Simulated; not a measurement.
Si on the 1x1 (111) surface of fcc Rh, one in a 1x1 cell, started at the site 'hollow Rh-Rh-Rh over Rh at depth 2.2 Å'

Method: PBE (plane waves to 420 eV, PAW).

Model: 5-atom slab, 6.5 Å thick at the start under the adsorbate (thin: gaps and levels are the slab's own), 12x12x1 mesh, Fermi-Dirac 0.1 eV, dipole correction, 2 atoms held, the rest relaxed; held to the start's symmetry, so lower structures may exist; no spin, no spin-orbit, no U, no dispersion correction. At the end it is bonded to 3 Rh. In PBE it is, or lies within 0.03 eV of, the lowest of the starts that converged.

```
Quantity                                                                                                                                                           Value
--------------------------------------------------------------------------------------  --------------------------------------------------------------------------------
adsorption energy against an atom of bulk silicon                                                                                                               -0.75 eV
work function of the top face                                                                                                                                    5.02 eV
change of the work function                                                                                                                                     -0.13 eV
change of the step from the bottom to the top vacuum level, against the clean slab                                                                             -0.057 eV
energy released by relaxation                                                                                                                                   0.097 eV
height of the binding atom over the mean of the host atoms within 0.3 Å of the top one                                                                           1.927 Å
nearest Rh in each of the top 3 layers                                                                                          Rh at 2.48 Å, Rh at 4.22 Å, Rh at 6.59 Å
largest move of a host atom                                                                                                                                       0.12 Å
caution                                                                                 the clean host was not checked against rearrangement in a larger or rattled cell
cost                                                                                                                                             roughly 30 core-seconds
```

A negative adsorption energy means that the adsorbate is more stable on the surface than in its reference.
